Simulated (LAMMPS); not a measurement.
Impacts of C atoms on a fresh (001) slab of C (diamond structure) at 300 K, 45° from the normal (azimuth 22°), up to 40 at each energy; slab depth and time followed grow with the energy.

All values are model results, not measurements: classical MD, pair style tersoff/zbl, file SiC.tersoff.zbl (LAMMPS).

```tsv
energy (eV)	mean depth of stopped ions	reflected	sputter yield	vacant sites below 4 Å
20	-0.60 ± 0.08 Å	8 of 40	0 atoms/ion	0
50	-0.1 ± 0.1 Å	[?]	0.17 ± 0.06 atoms/ion	0
200	4.2 ± 0.4 Å	3 of 33	[?]	0.06 ± 0.04
500	[?]	0 of 18	0.2 ± 0.1 atoms/ion	1.7 ± 0.2
750	15 ± 2 Å	[?]	1.7 ± 0.4 atoms/ion	3.2 ± 0.4
```

### Question
Some entries are withheld; supply them.

### Answer

- 500, mean depth of stopped ions: 14 ± 1 Å
- 50, reflected: 10 of 40
- 750, reflected: 1 of 12
- 200, sputter yield: 0.7 ± 0.1 atoms/ion

Caution: no electronic stopping, which lengthens ranges.

Caution: depths under zero lie above the old surface, the extra atoms can include the ion, and sites are counted after a short relaxation.

Caution: the (001) face starts bulk-cut, without dimer rows.
